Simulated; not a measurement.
Band offset of GaP/InP (001) on InP by the potential line-up, from a (001) superlattice of 6 double layers of GaP and 6 of InP (both in the zinc blende type), in-plane lattice that of InP, to which GaP is strongly stretched, also in the bulk cell that gives its band edges (they aren't those of unstrained GaP); the cell holds Ga6P12In6. Offsets are the edge of InP less that of GaP.

Methods: PBE (plane waves to 420 eV, PAW); r2SCAN (plane waves to 500 eV, PAW); HSE06 (plane waves to 420 eV, PAW); HSE06 with spin-orbit coupling (plane waves to 420 eV, PAW). Geometries and values that name no level are of the first. Values not marked SOC have no spin–orbit coupling; PBE gaps are too small against experiment. Its k-point mesh 6×6×1, Fermi–Dirac width 0.01 eV. HSE06 ran on meshes of its own (4×4×1, 5×5×4, 4×4×3); its edges and gaps are taken over the mesh and over extra points off it, mostly where PBE has its edges.

```
quantity (eV)                                          GaP    InP
---------------------------------------------------  -----  -----
valence edge over the bulk's mean potential (HSE06)  2.703  2.807
conduction edge over the same (HSE06)                3.792  3.991
```

In the superlattice the mean electrostatic potential energy in InP lies -0.433 eV against that in GaP (PBE).

Question: Work out the offsets.

Answer: Valence: 2.807 − (2.703) + (-0.433) = -0.33 eV. Conduction: 3.991 − (3.792) + (-0.433) = -0.23 eV.
